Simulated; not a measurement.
Starting structure for NH3 on the 1x1 (10-10) surface of wurtzite ZnO (cut with top plane O + Zn), one in a 2x1 cell, started at the site 'top Zn #2'.

Host crystal: wurtzite ZnO, with a band gap (PBE, scalar-relativistic without spin-orbit coupling).

```yaml
crystal:
  lattice:
    - [6.55898, 0.00000, 0.00000]
    - [0.00000, 5.29379, 0.00000]
    - [0.00000, 0.00000, 28.50000]
  atoms:
    - { symbol: O, position: [0.25000, 0.37743, 0.33452] }
    - { symbol: O, position: [0.75000, 0.37743, 0.33452] }
    - { symbol: Zn, position: [0.25000, 0.03125, 0.34633] }
    - { symbol: Zn, position: [0.75000, 0.03125, 0.34633] }
    - { symbol: O, position: [0.00000, 0.87215, 0.36753] }
    - { symbol: O, position: [0.50000, 0.87215, 0.36753] }
    - { symbol: Zn, position: [0.00000, 0.49479, 0.36289] }
    - { symbol: Zn, position: [0.50000, 0.49479, 0.36289] }
    - { symbol: O, position: [0.00000, 0.37176, 0.43285] }
    - { symbol: O, position: [0.50000, 0.37176, 0.43285] }
    - { symbol: Zn, position: [0.00000, 0.99599, 0.43628] }
    - { symbol: Zn, position: [0.50000, 0.99599, 0.43628] }
    - { symbol: O, position: [0.25000, 0.87015, 0.46746] }
    - { symbol: O, position: [0.75000, 0.87015, 0.46746] }
    - { symbol: Zn, position: [0.25000, 0.49048, 0.46515] }
    - { symbol: Zn, position: [0.75000, 0.49048, 0.46515] }
    - { symbol: O, position: [0.25000, 0.37015, 0.53254] }
    - { symbol: O, position: [0.75000, 0.37015, 0.53254] }
    - { symbol: Zn, position: [0.25000, 0.99048, 0.53485] }
    - { symbol: Zn, position: [0.75000, 0.99048, 0.53485] }
    - { symbol: O, position: [0.00000, 0.87176, 0.56715] }
    - { symbol: O, position: [0.50000, 0.87176, 0.56715] }
    - { symbol: Zn, position: [0.00000, 0.49599, 0.56372] }
    - { symbol: Zn, position: [0.50000, 0.49599, 0.56372] }
    - { symbol: O, position: [0.00000, 0.37215, 0.63247] }
    - { symbol: O, position: [0.50000, 0.37215, 0.63247] }
    - { symbol: Zn, position: [0.00000, 0.99479, 0.63711] }
    - { symbol: Zn, position: [0.50000, 0.99479, 0.63711] }
    - { symbol: O, position: [0.25000, 0.87743, 0.66548] }
    - { symbol: O, position: [0.75000, 0.87743, 0.66548] }
    - { symbol: Zn, position: [0.25000, 0.53125, 0.65367] }
    - { symbol: Zn, position: [0.75000, 0.53125, 0.65367] }
    - { symbol: N, position: [0.50000, 0.99479, 0.72162] }
    - { symbol: H, position: [0.64331, 0.99479, 0.73496] }
    - { symbol: H, position: [0.42834, 0.14856, 0.73496] }
    - { symbol: H, position: [0.42834, 0.84101, 0.73496] }
```

Method: PBE with D3(BJ) dispersion (plane waves to 420 eV, PAW).

Model: 36-atom slab, 9.4 Å thick at the start under the adsorbate (thin: gaps and levels are the slab's own), 3x4x1 mesh, Fermi-Dirac 0.01 eV, dipole correction, 16 atoms held, the rest relaxed; no symmetry held; no spin, no spin-orbit, no U. Held atoms (counted from 1): 1, 2, 3, 4, 5, 6, 7, 8, 9, 10, 11, 12, 13, 14, 15, 16.

Which atoms move most when this structure relaxes, how far, and what energy is gained?

the energy falls by 1.93 eV. At the end it is bonded to Zn. In D3-corrected PBE it is, or lies within 0.03 eV of, the lowest of the starts that converged. Moves over a fifth of the largest (Å, atoms counted from 1):

| atom | Δx | Δy | Δz |
|---|---|---|---|
| H34 | -1.76 | 1.63 | 0.24 |
| N33 | -1.64 | 1.54 | 0.02 |
| H35 | -2.00 | 0.81 | 0.24 |
| H36 | -1.17 | 1.39 | -0.81 |

Path of the relaxation:

```csv
step,E − E_final (eV)
1,1.925
5,0.970
8,0.753
12,0.515
16,0.129
20,0.022
23,0.001
27,0.000
```
